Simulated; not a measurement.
A structure of tetragonal HfO2 with two La and one O vacancy, 48 sites off equilibrium:

```yaml
crystal:
  lattice:
    - [7.20873, 7.20873, 0.00000]
    - [-7.20873, 7.20873, 0.00000]
    - [0.00000, 0.00000, 5.26406]
  atoms:
    - { symbol: La, position: [0.25301, 0.50300, 0.50450] }
    - { symbol: La, position: [0.49700, 0.74699, 0.50450] }
    - { symbol: Hf, position: [0.24377, 0.00528, 0.49634] }
    - { symbol: Hf, position: [0.50623, 0.24472, 0.49634] }
    - { symbol: Hf, position: [0.75528, 0.49377, 0.49634] }
    - { symbol: Hf, position: [0.99472, 0.75623, 0.49634] }
    - { symbol: Hf, position: [0.74917, 0.99917, 0.49175] }
    - { symbol: Hf, position: [0.00083, 0.25083, 0.49175] }
    - { symbol: Hf, position: [0.00198, 0.50229, 0.00145] }
    - { symbol: Hf, position: [0.23088, 0.76912, 0.98222] }
    - { symbol: Hf, position: [0.99459, 0.00541, 0.00771] }
    - { symbol: Hf, position: [0.25229, 0.25198, 0.00145] }
    - { symbol: Hf, position: [0.51912, 0.48088, 0.98222] }
    - { symbol: Hf, position: [0.74802, 0.74771, 0.00145] }
    - { symbol: Hf, position: [0.49771, 0.99802, 0.00145] }
    - { symbol: Hf, position: [0.75541, 0.24459, 0.00771] }
    - { symbol: O, position: [0.11687, 0.36687, 0.28227] }
    - { symbol: O, position: [0.12185, 0.87815, 0.28968] }
    - { symbol: O, position: [0.37500, 0.12500, 0.31303] }
    - { symbol: O, position: [0.62815, 0.37185, 0.28968] }
    - { symbol: O, position: [0.87500, 0.62500, 0.31303] }
    - { symbol: O, position: [0.63313, 0.88313, 0.28227] }
    - { symbol: O, position: [0.87500, 0.12500, 0.29866] }
    - { symbol: O, position: [0.13356, 0.38356, 0.80934] }
    - { symbol: O, position: [0.37500, 0.62500, 0.90713] }
    - { symbol: O, position: [0.10677, 0.89323, 0.78158] }
    - { symbol: O, position: [0.37500, 0.12500, 0.81395] }
    - { symbol: O, position: [0.64323, 0.35677, 0.78158] }
    - { symbol: O, position: [0.87500, 0.62500, 0.81395] }
    - { symbol: O, position: [0.61644, 0.86644, 0.80934] }
    - { symbol: O, position: [0.87500, 0.12500, 0.79554] }
    - { symbol: O, position: [0.12463, 0.63180, 0.19755] }
    - { symbol: O, position: [0.36820, 0.87537, 0.19755] }
    - { symbol: O, position: [0.12736, 0.12196, 0.18765] }
    - { symbol: O, position: [0.38180, 0.37462, 0.19755] }
    - { symbol: O, position: [0.62538, 0.61820, 0.19755] }
    - { symbol: O, position: [0.87804, 0.87264, 0.18765] }
    - { symbol: O, position: [0.62264, 0.12804, 0.18765] }
    - { symbol: O, position: [0.87196, 0.37736, 0.18765] }
    - { symbol: O, position: [0.11958, 0.64973, 0.71382] }
    - { symbol: O, position: [0.35028, 0.88043, 0.71382] }
    - { symbol: O, position: [0.13109, 0.14017, 0.68817] }
    - { symbol: O, position: [0.39973, 0.36958, 0.71382] }
    - { symbol: O, position: [0.63043, 0.60028, 0.71382] }
    - { symbol: O, position: [0.85983, 0.86891, 0.68817] }
    - { symbol: O, position: [0.61891, 0.10983, 0.68817] }
    - { symbol: O, position: [0.89017, 0.38109, 0.68817] }
```

Level of theory: PBE (plane waves to 420 eV, PAW). Spin–orbit coupling is left out. Its k-point mesh 2×2×4, Fermi–Dirac width 0.01 eV.

What forces act on the atoms (eV/Å, in the order given), and what is the pressure?


| atom | Fx | Fy | Fz |
|---|---|---|---|
| La1 | 0.000 | -0.044 | -0.035 |
| La2 | 0.000 | 0.044 | -0.035 |
| Hf3 | 0.020 | 0.185 | -0.041 |
| Hf4 | -0.020 | -0.185 | -0.041 |
| Hf5 | -0.020 | 0.185 | -0.041 |
| Hf6 | 0.020 | -0.185 | -0.041 |
| Hf7 | 0.000 | -0.119 | 0.135 |
| Hf8 | 0.000 | 0.119 | 0.135 |
| Hf9 | -0.116 | 0.115 | -0.017 |
| Hf10 | -0.011 | 0.000 | -0.047 |
| Hf11 | 0.014 | 0.000 | -0.218 |
| Hf12 | 0.116 | 0.115 | -0.017 |
| Hf13 | 0.011 | 0.000 | -0.047 |
| Hf14 | 0.116 | -0.115 | -0.017 |
| Hf15 | -0.116 | -0.115 | -0.017 |
| Hf16 | -0.014 | 0.000 | -0.218 |
| O17 | 0.000 | 0.231 | 0.059 |
| O18 | 0.040 | 0.000 | -0.045 |
| O19 | 0.000 | 0.000 | -0.161 |
| O20 | -0.040 | 0.000 | -0.045 |
| O21 | 0.000 | 0.000 | -0.161 |
| O22 | 0.000 | -0.231 | 0.059 |
| O23 | 0.000 | 0.000 | 0.000 |
| O24 | 0.000 | 0.100 | -0.247 |
| O25 | 0.000 | 0.000 | 0.103 |
| O26 | 0.099 | 0.000 | -0.086 |
| O27 | 0.000 | 0.000 | -0.089 |
| O28 | -0.099 | 0.000 | -0.086 |
| O29 | 0.000 | 0.000 | -0.089 |
| O30 | 0.000 | -0.100 | -0.247 |
| O31 | 0.000 | 0.000 | -0.032 |
| O32 | -0.034 | 0.153 | 0.206 |
| O33 | -0.034 | -0.153 | 0.206 |
| O34 | -0.058 | -0.016 | 0.106 |
| O35 | 0.034 | 0.153 | 0.206 |
| O36 | 0.034 | -0.153 | 0.206 |
| O37 | -0.058 | 0.016 | 0.106 |
| O38 | 0.058 | 0.016 | 0.106 |
| O39 | 0.058 | -0.016 | 0.106 |
| O40 | 0.214 | 0.052 | 0.023 |
| O41 | 0.214 | -0.052 | 0.023 |
| O42 | -0.108 | -0.002 | 0.073 |
| O43 | -0.214 | 0.052 | 0.023 |
| O44 | -0.214 | -0.052 | 0.023 |
| O45 | -0.108 | 0.002 | 0.073 |
| O46 | 0.108 | 0.002 | 0.073 |
| O47 | 0.108 | -0.002 | 0.073 |

Pressure: 7.48 GPa.
